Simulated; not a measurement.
A computed series for BeSe: thickness series

Base system: BeSe in the zinc blende structure (space group F-43m, No. 216; a = 5.1777 Å). Axes: x, y, z lie along the cube axes.

Free-standing slabs (2 atom(s) a layer) normal to [110] with 15 Å of vacuum; in-plane cell held at bulk.

Computed with PBE, spin-orbit coupling left out.

Notes on the quantities. excess energy per area of both faces: slab less bulk energy over the cell's area: twice a surface energy.

```tsv
case	gap character	excess energy per area of both faces	smallest direct gap	band gap
base	–	–	4.22 eV	2.67 eV
1 layer	direct at U	–	–	2.58 eV
2 layers	indirect, Γ → k = (0.444, 0, 0) in the run's primitive reciprocal basis	0.71 J/m²	4.07 eV	3.48 eV
3 layers	indirect, Γ → X	1.05 J/m²	2.24 eV	1.83 eV
4 layers	indirect, Γ → k = (0.444, 0, 0) in the run's primitive reciprocal basis	0.98 J/m²	?	?
5 layers	indirect, Γ → X	0.99 J/m²	2.93 eV	2.22 eV
6 layers	indirect, Γ → k = (0.444, 0, 0) in the run's primitive reciprocal basis	0.98 J/m²	2.99 eV	2.41 eV
7 layers	indirect, Γ → X	0.99 J/m²	2.94 eV	2.23 eV
```

Some entries are withheld; estimate them.


- 4 layers, smallest direct gap: 3.20 eV
- 4 layers, band gap: 2.60 eV

The excess energy carries the mismatch between the slab's and the bulk's meshes. No phonon test of stability was made. Labels are those of the standard path for the cell's own space group.
